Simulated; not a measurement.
## NaOH (Cmcm, No. 63; cell taken from a computed entry)

These are PBE-D3(BJ) (PAW) values and carry that method's errors.

Settings: plane-wave cutoff 500 eV, scalar-relativistic PAW data made under PBE.

Cell (relaxed at this level):

```
CELL_PARAMETERS angstrom
      1.69672    -5.41541     0.00000
      1.69672     5.41541     0.00000
      0.00000     0.00000     3.37457
ATOMIC_POSITIONS crystal
  Na 0.34165 0.65835 0.25000
  Na 0.65835 0.34165 0.75000
  H  0.03925 0.96075 0.25000
  H  0.96075 0.03925 0.75000
  O  0.87120 0.12880 0.75000
  O  0.12880 0.87120 0.25000
```

```yaml
volume_per_atom: 10.34 Å³/atom
```

Note: the relaxation could not lower the start's symmetry, so the cell can be a saddle point above a distorted one.

Static lattice: no zero-point or thermal effects.

Computing time: very roughly 80 core-seconds.

The program is a quantum-chemistry and plane-wave code.
